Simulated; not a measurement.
A self-consistent single point of Ti2O (P3m1, 3 atoms in the cell) with the unnamed code.

Level of theory: LDA (PW92), default PAW files made with PBE (plane waves; the unnamed code).

The change in words: lattice scaled by 0.98; kpoints.mp_grid.grid: 13 13 7 → 30 30 16; scf.occupations.width: 0.1 eV → 0.05 eV. Reference geometry:
```xyz
3
Lattice="2.9452 0.0000 0.0000 -1.4726 2.5506 0.0000 0.0000 0.0000 4.8079" Properties=species:S:1:pos:R:3 pbc="T T T"
Ti     0.0000     1.7004     3.5600
Ti     1.4726     0.8502     1.2979
O      0.0000     0.0000     0.0000
```

Reference input (self-consistent single point, DFT, LDA (PW92), plane waves, default PAW files made with PBE): basis.ecutwfc = 420 eV; kpoints.mp_grid.grid = 13 13 7; hamiltonian.xc = lda; hamiltonian.pseudopotentials = {kind: paw} (the program's default PAW files); scf.occupations.method = fermi_dirac; scf.occupations.width = 0.1 eV. This run's input differs from it in these lines:

Unnamed-code input:
```diff
@@ -2,5 +2,5 @@
   lattice:
-    - [2.945218, 0.000000, 0.000000]
-    - [-1.472609, 2.550633, 0.000000]
-    - [0.000000, 0.000000, 4.807873]
+    - [2.886314, 0.000000, 0.000000]
+    - [-1.443157, 2.499620, 0.000000]
+    - [0.000000, 0.000000, 4.711716]
   atoms:
@@ -12,3 +12,3 @@
 kpoints:
-  mp_grid: { grid: [13, 13, 7] }
+  mp_grid: { grid: [30, 30, 16] }
 hamiltonian:
@@ -17,3 +17,3 @@
 scf:
-  occupations: { method: fermi_dirac, width: 0.1 eV }
+  occupations: { method: fermi_dirac, width: 0.05 eV }
 output:
```

Output (repeated stretches shortened):

```
SCF iter   1: F=—  HF=-5459.269718 eV  |F-HF|=—  |Δ(HF+E_count)|=         —  Δρ=1.41e-2  dr2=5.76e-2  ethr=1.77e-3  ⟨swp⟩=4.2  Hψ=96177  notcnv=0
all-band conjugate gradients solve this SCF's bands
preconditioner: auto → Kerker (q_TF=auto, 2.672 Å⁻¹)
SCF iter   2: F=—  HF=-5459.258739 eV  |F-HF|=—  |Δ(HF+E_count)|=   1.10e-2  Δρ=5.99e-3  dr2=1.23e-2  ethr=1.92e-4  ⟨swp⟩=2.0  Hψ=41256  notcnv=0
SCF iter   3: F=—  HF=-5459.256215 eV  |F-HF|=—  |Δ(HF+E_count)|=   2.52e-3  Δρ=1.55e-3  dr2=1.41e-3  ethr=4.11e-5  ⟨swp⟩=2.1  Hψ=30245  notcnv=0
SCF iter   4: F=—  HF=-5459.255842 eV  |F-HF|=—  |Δ(HF+E_count)|=   3.73e-4  Δρ=3.30e-4  dr2=6.69e-5  ethr=4.71e-6  ⟨swp⟩=2.0  Hψ=30250  notcnv=0
SCF iter   5: F=—  HF=-5459.255821 eV  |F-HF|=—  |Δ(HF+E_count)|=   2.10e-5  Δρ=8.31e-5  dr2=3.29e-6  ethr=2.23e-7  ⟨swp⟩=2.4  Hψ=34690  notcnv=0
SCF iter   6: F=—  HF=-5459.255821 eV  |F-HF|=—  |Δ(HF+E_count)|=   7.46e-7  Δρ=3.06e-5  dr2=3.93e-7  ethr=1.10e-8  ⟨swp⟩=2.6  Hψ=44513  notcnv=0
SCF iter   7: F=-5459.255820 eV  HF=-5459.255820 eV  |F-HF|=3.61e-8  |Δ(HF+E_count)|=   1.06e-7  Δρ=1.10e-5  dr2=4.09e-8  ethr=3.33e-10  ⟨swp⟩=5.1  Hψ=100856  notcnv=0
SCF 1 converged in 7 iterations: F = -5459.255820 eV  dr2 = 4.09e-8
Free energy (F): -5459.255820 eV
Internal energy: -5459.247262 eV  (E = F + TS)
E sigma→0 (E₀):  -5459.251541 eV
Entropy (-TS):   -0.008559 eV (-2.853 meV/atom)
Fermi energy:    16.175958 eV
--- Forces (eV/Å), atoms counted from 1 ---
  atom   1  Ti    -0.00000000    -0.00000000    -0.10863493
  atom   2  Ti    -0.00000000     0.00000000    -0.24773746
  atom   3  O      0.00000000     0.00000000     0.35636242
--- Stress (GPa, compression-positive) ---
        5.892472       0.000000       0.000000
        0.000000       5.892472      -0.000000
        0.000000      -0.000000       0.678433
  P = ⅓ Tr σ = 4.1545 GPa (41.545 kbar)
  The stress holds the Pulay correction. Without it, at fixed plane waves, as pw.x and ABINIT print it: P = 3.6571 GPa
```

The run converged in 7 iterations. Against the reference run the free energy drops by 6.2 meV/atom, the pressure goes from -8.34 to 4.15 GPa and the largest force goes from 0.409 to 0.356 eV/Å.

The starting cell comes from a database of computed structures (which also holds hypothetical and non-ambient phases and stackings), without a prior relaxation at this level. Its lattice was rescaled by up to half a per cent. One atom was moved a little off its site on purpose. For this run, on top of that: lattice scaled by 0.98. Spin polarisation is off, so a magnetic state, if there is one, cannot be reached. With a pressure of about 4 GPa the cell is away from its equilibrium volume at this level. The unnamed code's pressure includes its estimate of the finite-basis (Pulay) stress.

Cost on one core of a shared machine: roughly 70 s.
